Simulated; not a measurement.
Start from HfO$_{2}$ (space group P4_2/nmc, No. 137; a = 3.568 Å, c = 5.167 Å). Axes: x, y, z lie along a, b, c of the conventional cell.

Perturbation: the cell is compressed by 1.25 % along y with no lateral relaxation, atoms relaxed at fixed cell.

Levels (PAW, earlier PAW set): PBEsol (420 eV, no spin-orbit coupling); r2SCAN (500 eV, scalar-relativistic without spin-orbit coupling).

The geometry is relaxed with PBEsol.

| Item | Result |
|---|---|
| PBEsol pressure | 30.3 kbar |
| PBEsol lowest conduction level above the VBM at special points | Γ 4.55 eV; Y 4.99 eV; X 5.09 eV; T 5.14 eV |
| PBEsol smallest direct gap | 4.62 eV |

With r2SCAN at the same geometry, the pressure grows by 22.91 kbar to 53.3 kbar; the lowest conduction level above the VBM at special points goes from Γ 4.55 eV; Y 4.99 eV; X 5.09 eV; T 5.14 eV to Γ 5.20 eV; Y 5.59 eV; X 5.70 eV; T 5.74 eV; the smallest direct gap increases by 0.67 eV, from 4.62 eV to 5.29 eV.

Single points use the geometry relaxed with PBEsol. Their cutoffs differ, which shifts pressures a little. With Hf present, leaving out spin-orbit coupling can change the band edges. The cells carry an imposed strain or load. Whether these cells are dynamically stable was not tested. This is not the structure that HfO2 has at room temperature and ambient pressure. Labels are those of the standard path for the strained cell's own space group (Pmmn), whose axes are swapped: the point X lies along y, the compressed direction, and Y along x.
